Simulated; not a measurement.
Starting geometry of a relaxation of a model of amorphous carbon (C$_{192}$), as a machine-learned potential (CHGNet) left it. It is a model cell: composition and starting density were chosen by hand, and all elements were melted together.

```
C
1.0
   11.59165     0.00000     0.00000
    0.00000    11.59165     0.00000
    0.00000     0.00000    11.59165
C
192
Direct
  0.54102   0.44585   0.73661
  0.35337   0.03147   0.80054
  0.98780   0.77499   0.32579
  0.83865   0.48799   0.66909
  0.95088   0.35068   0.56291
  0.07653   0.85194   0.36324
  0.44279   0.35473   0.71510
  0.59956   0.68643   0.01035
  0.40550   0.06875   0.90197
  0.17836   0.06935   0.33687
  0.58798   0.83456   0.14834
  0.25253   0.86117   0.21919
  0.57505   0.94754   0.89255
  0.77231   0.83021   0.55625
  0.40849   0.57575   0.23634
  0.19871   0.28292   0.28739
  0.50601   0.62744   0.06291
  0.18716   0.63309   0.19482
  0.43571   0.16478   0.99340
  0.45693   0.09302   0.49364
  0.14736   0.01642   0.45555
  0.68552   0.89998   0.62125
  0.34672   0.32525   0.52294
  0.86175   0.53464   0.27695
  0.26674   0.36851   0.33417
  0.94006   0.94458   0.15209
  0.61241   0.94177   0.19821
  0.54556   0.32819   0.54991
  0.37764   0.47586   0.13737
  0.34500   0.05761   0.44882
  0.88246   0.80437   0.26924
  0.54170   0.13540   0.41841
  0.17199   0.09599   0.84508
  0.46454   0.75015   0.50523
  0.92898   0.80270   0.96741
  0.76941   0.58829   0.33630
  0.21337   0.48080   0.00303
  0.95597   0.91265   0.94830
  0.90165   0.61575   0.97544
  0.59157   0.30563   0.05781
  0.00040   0.97597   0.84769
  0.55213   0.21651   0.97069
  0.60227   0.21763   0.86422
  0.79211   0.33129   0.88631
  0.67660   0.51183   0.34878
  0.86604   0.80029   0.63488
  0.46871   0.97292   0.93973
  0.02051   0.65475   0.64382
  0.62023   0.80881   0.03669
  0.32378   0.96447   0.23140
  0.42826   0.70817   0.61021
  0.45969   0.61679   0.67444
  0.94609   0.45663   0.62136
  0.84270   0.87643   0.45742
  0.13953   0.08662   0.11888
  0.70958   0.96025   0.72044
  0.80274   0.44103   0.93294
  0.74701   0.40560   0.67609
  0.14464   0.26883   0.18265
  0.53103   0.10289   0.30048
  0.36128   0.28150   0.01291
  0.65302   0.42354   0.26363
  0.85311   0.18857   0.47896
  0.54372   0.53705   0.64524
  0.17628   0.50659   0.21189
  0.95240   0.15289   0.42464
  0.37817   0.36896   0.91541
  0.37434   0.61092   0.34914
  0.58580   0.15676   0.65565
  0.99260   0.69728   0.96818
  0.91592   0.04792   0.35628
  0.22407   0.19547   0.88092
  0.25461   0.27232   0.78203
  0.22302   0.59143   0.51891
  0.31892   0.76041   0.62767
  0.98337   0.56680   0.27159
  0.11566   0.73295   0.64402
  0.20889   0.91018   0.71712
  0.50483   0.08222   0.60843
  0.90403   0.89005   0.69953
  0.90352   0.68753   0.65009
  0.74699   0.31030   0.60534
  0.45283   0.52362   0.03974
  0.61821   0.49977   0.45313
  0.03880   0.53841   0.61028
  0.56947   0.90251   0.59623
  0.88635   0.03901   0.82525
  0.48984   0.78994   0.32382
  0.40079   0.94530   0.72927
  0.83505   0.16747   0.17101
  0.09923   0.65500   0.00471
  0.51945   0.75923   0.21527
  0.22851   0.03615   0.74878
  0.84163   0.12986   0.88765
  0.48909   0.51107   0.83201
  0.31416   0.86833   0.68297
  0.24580   0.80307   0.10846
  0.82528   0.97298   0.74712
  0.33429   0.75655   0.92553
  0.59339   0.41890   0.99009
  0.22107   0.69670   0.59512
  0.87678   0.83941   0.15560
  0.27426   0.56579   0.40749
  0.14882   0.38214   0.53149
  0.47885   0.45480   0.94027
  0.93272   0.95486   0.44834
  0.43800   0.10876   0.11327
  0.37455   0.31854   0.79882
  0.05442   0.21523   0.43309
  0.84898   0.28384   0.55094
  0.74216   0.37889   0.19301
  0.69408   0.01456   0.14479
  0.80245   0.66881   0.01747
  0.02554   0.47248   0.91666
  0.85378   0.42250   0.22343
  0.65592   0.39650   0.75775
  0.15650   0.69235   0.29173
  0.55043   0.40172   0.45886
  0.09458   0.04011   0.90756
  0.71250   0.63383   0.58641
  0.05759   0.93544   0.44646
  0.06578   0.37183   0.85547
  0.81310   0.60441   0.64927
  0.25148   0.47577   0.11390
  0.47701   0.65418   0.17654
  0.70908   0.29324   0.10714
  0.50700   0.29632   0.16848
  0.36497   0.34290   0.40486
  0.52753   0.89216   0.37796
  0.90956   0.50258   0.94010
  0.59976   0.00459   0.78037
  0.43987   0.31825   0.59941
  0.15318   0.19366   0.35964
  0.76014   0.69925   0.39774
  0.78742   0.06879   0.33563
  0.18822   0.37327   0.83012
  0.01634   0.26760   0.18559
  0.54506   0.36774   0.26673
  0.23777   0.31026   0.56854
  0.43604   0.70728   0.39502
  0.62531   0.55382   0.56089
  0.11017   0.84513   0.70311
  0.10893   0.53924   0.97565
  0.64687   0.17509   0.46675
  0.47888   0.37176   0.36706
  0.42207   0.59999   0.79168
  0.10609   0.05230   0.23385
  0.01236   0.89861   0.74664
  0.05015   0.31852   0.50279
  0.22995   0.47827   0.33079
  0.17993   0.81355   0.30756
  0.71633   0.00831   0.02670
  0.38046   0.99976   0.12723
  0.14103   0.50583   0.55372
  0.23408   0.11026   0.64148
  0.97267   0.38079   0.20370
  0.18297   0.69774   0.09471
  0.98893   0.28499   0.84274
  0.75760   0.08590   0.22193
  0.78348   0.21091   0.06975
  0.32140   0.83317   0.01790
  0.51117   0.97391   0.68328
  0.24394   0.22672   0.99625
  0.49384   0.16556   0.20052
  0.51680   0.86109   0.49706
  0.03733   0.66747   0.30933
  0.23133   0.22377   0.66262
  0.55774   0.98174   0.29928
  0.77445   0.11597   0.98539
  0.81236   0.80463   0.36181
  0.88337   0.24929   0.86869
  0.83880   0.78509   0.04912
  0.23654   0.05477   0.52478
  0.19037   0.19298   0.09690
  0.30742   0.03724   0.33289
  0.04666   0.47731   0.22218
  0.69622   0.61694   0.99534
  0.98037   0.97466   0.04720
  0.67780   0.31605   0.84246
  0.69527   0.49354   0.97254
  0.39805   0.34282   0.12161
  0.66020   0.90618   0.96751
  0.07444   0.04624   0.02671
  0.39539   0.92731   0.03108
  0.94939   0.16583   0.19281
  0.26117   0.42569   0.90895
  0.59537   0.13720   0.77364
  0.63898   0.24429   0.57592
  0.36576   0.68269   0.85766
  0.75278   0.13877   0.42956
  0.98028   0.04035   0.23956
  0.72493   0.72052   0.50800
```

Method: PBE-D3(BJ), scalar-relativistic without spin-orbit coupling (plane waves to 420 eV, PAW). Sampling: one k-point at (1/4, 1/4, 1/4); Fermi-Dirac width 0.05 eV; no spin polarisation. One k-point is coarse where levels lie close to the Fermi energy, as here: forces can move by some tenths of an eV/Å on a denser mesh. The cell may change its volume and shape.

Bonds are counted up to C-C 1.78 Å.

**Question.** What does the relaxation do?

**Answer.** The energy falls by 61 meV/atom in 24 steps, and the largest force component goes from 2.79 to 0.029 eV/Å. Self-consistency was reached. The volume changes by +7.6 %, to 1676.0 Å³ (the energy change holds a step of up to some meV/atom where a fresh plane-wave basis is taken at the new cell). Stress components of up to 0.0 GPa stay. Mean coordination at one set of cut-offs (metal atoms count anions alone where O, N, F or Cl are present): C 3.08 to 3.08. A later run seeded with moments kept them.

**Question.** Which 6 atoms move most, and how (Å, apart from the cell's own change and a common shift)?

**Answer.** 
```
atom     dx     dy     dz
----  -----  -----  -----
C106  -0.13  -0.16  -0.61
C172   0.39  -0.11   0.40
C31    0.17   0.38   0.39
C127  -0.33  -0.06   0.37
C40    0.22   0.18  -0.41
C35    0.33  -0.11   0.34
```
